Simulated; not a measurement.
We look at the energy change from cell B to cell A (S put in, in a slab cell with 16 atoms a plane). Reaction: cell B + H2S (gas) → cell A + H2 (gas). A negative value means that the right-hand side lies lower.

Cell A: a layer of MoSe2 (P6₃/mmc), 48 atoms, hexagonal cell of 13.11 Å (148.8 Å²), symmetry P3m1 within 0.02 Å, 3.4 Å thick under 16 Å of vacuum, in-plane vectors held at the crystal's; planes from bottom to top: Se16 | Mo16 | Se15S; added, foreign or displaced atoms, within the planes: S bound to 3 Mo at 2.40 Å; spin state with PBE: run without spin, k-point mesh 2×2×1.
```xyz
48
Lattice="13.1081 0.0000 0.0000 -6.5540 11.3519 0.0000 0.0000 0.0000 19.1689" Properties=species:S:1:pos:R:3 pbc="T T T"
Mo     0.0025     0.0037     9.5909
Se     1.6478     0.9667    11.2569
Se     1.6369     0.9435     7.9050
Mo    -1.6341     2.8383     9.5909
Se     0.0226     3.7816    11.2569
Se    -0.0030     3.7838     7.9050
Mo    -3.2770     5.6756     9.5908
Se    -1.6335     6.6191    11.2648
Se    -1.6406     6.6232     7.9120
Mo     8.1922     8.5141     9.5908
Se    -3.2770     9.4657    11.2648
Se    -3.2770     9.4575     7.9120
Mo     3.2770     0.0026     9.5823
Se     4.9062     0.9667    11.2569
Se     4.9172     0.9435     7.9050
Mo     1.6606     2.8507     9.5661
Se     3.2770     3.7840     7.8512
Mo     0.0023     5.6746     9.5823
Se     1.6518     6.6035    11.2569
Se     1.6372     6.6246     7.9050
Mo    -1.6382     8.5141     9.5908
Se     0.0010     9.4605    11.2672
Se     0.0013     9.4607     7.9164
Mo     6.5516     0.0037     9.5909
Se     8.1898     0.9476    11.2693
Se     8.1933     0.9456     7.9161
Mo     4.8934     2.8507     9.5661
Se     6.5314     3.7816    11.2569
Se     6.5570     3.7838     7.9050
Mo     3.2770     5.6505     9.5661
Se     4.9022     6.6035    11.2569
Se     4.9169     6.6246     7.9050
Mo     1.6405     8.5100     9.5909
Se     3.2770     9.4568    11.2693
Se     3.2770     9.4608     7.9161
Mo     9.8311     0.0000     9.5937
Se    11.4723     0.9476    11.2693
Se    11.4688     0.9456     7.9161
Mo     8.1881     2.8383     9.5909
Se     9.8311     3.7829    11.2672
Se     9.8311     3.7824     7.9164
Mo     6.5518     5.6746     9.5823
Se     8.1876     6.6191    11.2648
Se     8.1947     6.6232     7.9120
Mo     4.9136     8.5100     9.5909
Se     6.5531     9.4605    11.2672
Se     6.5527     9.4607     7.9164
S      3.2770     3.7840    11.0751
```

Cell B: a layer of MoSe2 (P6₃/mmc), 47 atoms, hexagonal cell of 13.11 Å (148.8 Å²), symmetry P3m1 within 0.02 Å, 3.5 Å thick under 16 Å of vacuum, in-plane vectors held at the crystal's; planes from bottom to top: Se16 | Mo16 | Se15; Se missing from the crystal's sites; spin state with PBE: run without spin, k-point mesh 2×2×1.
```yaml
crystal:
  lattice:
    - [13.10807, 0.00000, 0.00000]
    - [-6.55404, 11.35192, 0.00000]
    - [0.00000, 0.00000, 19.16890]
  atoms:
    - { symbol: Mo, position: [0.00117, 0.00103, 0.50132] }
    - { symbol: Se, position: [0.17458, 0.09140, 0.58656] }
    - { symbol: Se, position: [0.16632, 0.08506, 0.41189] }
    - { symbol: Mo, position: [0.00117, 0.25014, 0.50132] }
    - { symbol: Se, position: [0.17458, 0.33318, 0.58656] }
    - { symbol: Se, position: [0.16632, 0.33126, 0.41189] }
    - { symbol: Mo, position: [0.99970, 0.49940, 0.50084] }
    - { symbol: Se, position: [0.16796, 0.58204, 0.58729] }
    - { symbol: Se, position: [0.16679, 0.58321, 0.41336] }
    - { symbol: Mo, position: [0.99970, 0.75030, 0.50084] }
    - { symbol: Se, position: [0.16796, 0.83591, 0.58729] }
    - { symbol: Se, position: [0.16679, 0.83359, 0.41336] }
    - { symbol: Mo, position: [0.25171, 0.00341, 0.49923] }
    - { symbol: Se, position: [0.41682, 0.09140, 0.58656] }
    - { symbol: Se, position: [0.41874, 0.08506, 0.41189] }
    - { symbol: Mo, position: [0.25810, 0.25405, 0.49651] }
    - { symbol: Se, position: [0.41667, 0.33333, 0.40605] }
    - { symbol: Mo, position: [0.25171, 0.49829, 0.49923] }
    - { symbol: Se, position: [0.41682, 0.57542, 0.58656] }
    - { symbol: Se, position: [0.41874, 0.58368, 0.41189] }
    - { symbol: Mo, position: [0.25060, 0.75030, 0.50084] }
    - { symbol: Se, position: [0.41644, 0.83322, 0.58870] }
    - { symbol: Se, position: [0.41764, 0.83382, 0.41397] }
    - { symbol: Mo, position: [0.49986, 0.00103, 0.50132] }
    - { symbol: Se, position: [0.66607, 0.08393, 0.58920] }
    - { symbol: Se, position: [0.66680, 0.08320, 0.41444] }
    - { symbol: Mo, position: [0.49595, 0.25405, 0.49651] }
    - { symbol: Se, position: [0.65860, 0.33318, 0.58656] }
    - { symbol: Se, position: [0.66494, 0.33126, 0.41189] }
    - { symbol: Mo, position: [0.49595, 0.49190, 0.49651] }
    - { symbol: Se, position: [0.65860, 0.57542, 0.58656] }
    - { symbol: Se, position: [0.66494, 0.58368, 0.41189] }
    - { symbol: Mo, position: [0.49986, 0.74883, 0.50132] }
    - { symbol: Se, position: [0.66607, 0.83215, 0.58920] }
    - { symbol: Se, position: [0.66680, 0.83359, 0.41444] }
    - { symbol: Mo, position: [0.75000, 0.00000, 0.50208] }
    - { symbol: Se, position: [0.91785, 0.08393, 0.58920] }
    - { symbol: Se, position: [0.91641, 0.08320, 0.41444] }
    - { symbol: Mo, position: [0.74897, 0.25014, 0.50132] }
    - { symbol: Se, position: [0.91678, 0.33356, 0.58870] }
    - { symbol: Se, position: [0.91618, 0.33236, 0.41397] }
    - { symbol: Mo, position: [0.74659, 0.49829, 0.49923] }
    - { symbol: Se, position: [0.91409, 0.58204, 0.58729] }
    - { symbol: Se, position: [0.91641, 0.58321, 0.41336] }
    - { symbol: Mo, position: [0.74897, 0.74883, 0.50132] }
    - { symbol: Se, position: [0.91678, 0.83322, 0.58870] }
    - { symbol: Se, position: [0.91618, 0.83382, 0.41397] }
```

Reference: an isolated H2 molecule (singlet) in a box of 11 × 11 × 13 Å.

Reference: an isolated H2S molecule (singlet) in a box of 11 × 13 × 13 Å.

Plane-wave PAW calculations with the program, its PAW set soft_1, cutoff 420 eV. The structures are at rest with PBE+D3(BJ), within the held lattices; other levels are single points on them. Neutral cells; Fermi-Dirac smearing of at most 0.05 eV in the solids, energies taken to zero width. The lattices are those relaxed with PBE+D3(BJ), so at other levels the solids can be strained, which adds to the spread. Larger cells are relaxed from a start prepared with the learned potential CHGNet till forces fall under 0.03 eV/Å, which some starts already meet. A dispersion term (D3(BJ), or D4 for r2SCAN) was computed beside these levels and is taken off wherever the name lacks it. Space groups of crystals are read within 0.01 Å. No zero-point or thermal terms. The structures are the rest points that the relaxations reached, not proven lowest. No Hubbard U is applied. Values are for these cell sizes. Cell A has symmetry P3m1 within 0.02 Å and got no random move, so less symmetric positions, which may lie lower, weren't tried. Cell B has symmetry P3m1 within 0.02 Å and got no random move, so less symmetric positions, which may lie lower, weren't tried.

What value does PBE give?

-2.47 eV, for cell B + H2S (gas) → cell A + H2 (gas).

What do the other levels give, and how wide is the spread?


```
Functional  value (eV)  less PBE
----------  ----------  --------
PBE+D3(BJ)       -3.03     -0.56
HSE06            -2.74     -0.27
```

The levels shown span 0.56 eV, from PBE+D3(BJ) (-3.03) to PBE (-2.47).
